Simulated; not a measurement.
A bare LiF wire along [100], square section, 32 atoms a period, stretched and compressed along its axis from its relaxed period of 3.855 Å, atoms relaxed at each length.

Method: PBE (plane waves to 420 eV, PAW). Mesh 1×1×8. No spin polarisation. Periodic along z alone, with about 11 Å of vacuum beside it. An idealised model, cut from the bulk lattice. Only distortions within the start's symmetry and period were free. Buckling under compression is shut out by symmetry and the short period. Energies are free energies at a Fermi–Dirac width of 0.02 eV, from the unstrained cell.

```
strain (%)  energy (meV a period)  axial force (nN)  PBE gap (eV)
----------  ---------------------  ----------------  ------------
-3.0                         +115             -3.46          6.86
-1.5                          +26             -1.56          6.84
0.0                             0             +0.01          6.82
+1.5                          +24             +1.31          6.79
+3.0                          +92             +2.37          6.77
+6.0                         +327             +3.99          6.72
```

The slope of the force at zero strain is 96 nN.
